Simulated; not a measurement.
**CrO2, response to strain**

Base system: CrO2 in the rutile structure (space group P4_2/mnm, No. 136; a = 4.392 Å, c = 2.888 Å; ferromagnetic). Axes: x, y, z lie along a, b, c of the conventional cell.

Strains are applied to the cell and any free atomic positions relax; under biaxial strain the out-of-plane vector relaxes too.

Level of theory: PBEsol (PAW; 420 eV plane waves; scalar-relativistic without spin-orbit coupling).

Notes on the quantities. pressure: mean of the normal stresses, compression positive.

```json
[
 {"case": "base", "pressure": "0.0 GPa", "volume per atom": "9.28 Å³", "space group": "P4_2/mnm (No. 136)"},
 {"case": "biaxial strain −1.52 %, plane normal [001], relaxed out of plane", "pressure": "?", "volume per atom": "9.11 Å³", "space group": "P4_2/mnm (No. 136)"},
 {"case": "biaxial strain −1.43 %, plane normal [001], relaxed out of plane", "pressure": "?", "volume per atom": "9.12 Å³", "space group": "P4_2/mnm (No. 136)"},
 {"case": "biaxial strain +3.66 %, plane normal [001], relaxed out of plane", "pressure": "-8.8 GPa", "volume per atom": "?", "space group": "P4_2/mnm (No. 136)"},
 {"case": "uniaxial strain ε_xx = +1.03 %", "pressure": "?", "volume per atom": "9.38 Å³", "space group": "Pnnm (No. 58)"}
]
```

Task: Complete the table.

Result: 
- biaxial strain −1.52 %, plane normal [001], relaxed out of plane, pressure: 4.5 GPa
- biaxial strain −1.43 %, plane normal [001], relaxed out of plane, pressure: 4.2 GPa
- biaxial strain +3.66 %, plane normal [001], relaxed out of plane, volume per atom: 9.74 Å³
- uniaxial strain ε_xx = +1.03 %, pressure: -2.5 GPa

Without a gap, meshes like the base's 11×11×16 leave anisotropic stresses uncertain by several tenths of a GPa, and small strain energies with them. Stability against distortions was not tested. No Hubbard U is applied and the magnetic state is the run's own (CrO2 ferromagnetic); other magnetic orders, such as the antiferromagnetic one that fits in this cell with its two Cr atoms, were not tried. The base started in Pnnm and relaxed to P4_2/mnm at this level.
